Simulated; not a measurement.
Ga2Se3: pressure series

Consider Ga2Se3 (space group Cc, No. 9; a = 6.6495 Å, b = 11.6492 Å, c = 6.6374 Å, α = γ = 90.00°, β = 108.84°).

Cell and atoms are relaxed at each pressure.

Method: PBEsol (plane waves to 420 eV, PAW, no spin-orbit coupling).

Notes on the quantities. enthalpy: H = E + PV relative to the base's energy.

| variant | enthalpy | band gap | shortest interatomic distance | density | width of the top valence band |
|---|---|---|---|---|---|
| base | – | 1.08 eV | 2.343 Å | 5.14 g/cm³ | 0.88 eV |
| pressure −1 GPa | -0.15 eV/atom | 1.06 eV | 2.349 Å | 4.97 g/cm³ | 0.78 eV |
| pressure 0.3 GPa | +0.05 eV/atom | 1.08 eV | 2.341 Å | 5.18 g/cm³ | 0.91 eV |
| pressure 0.7 GPa | +0.11 eV/atom | 1.09 eV | 2.339 Å | 5.24 g/cm³ | 0.94 eV |
| pressure 1.5 GPa | +0.22 eV/atom | 1.11 eV | 2.335 Å | 5.35 g/cm³ | 1.01 eV |
| pressure 3 GPa | +0.44 eV/atom | 1.14 eV | 2.328 Å | 5.52 g/cm³ | 1.11 eV |
| pressure 5 GPa | +0.72 eV/atom | 1.19 eV | 2.319 Å | 5.73 g/cm³ | 1.22 eV |
| pressure 7.5 GPa | +1.05 eV/atom | 1.18 eV | 2.308 Å | 5.94 g/cm³ | 1.34 eV |
| pressure 10 GPa | +1.37 eV/atom | 1.05 eV | 2.298 Å | 6.13 g/cm³ | 1.44 eV |

Load acts through the strain it causes; cell and atoms are relaxed under it. No phonon test of stability was made. Competing high-pressure phases were not computed.

The program is a first-principles code.
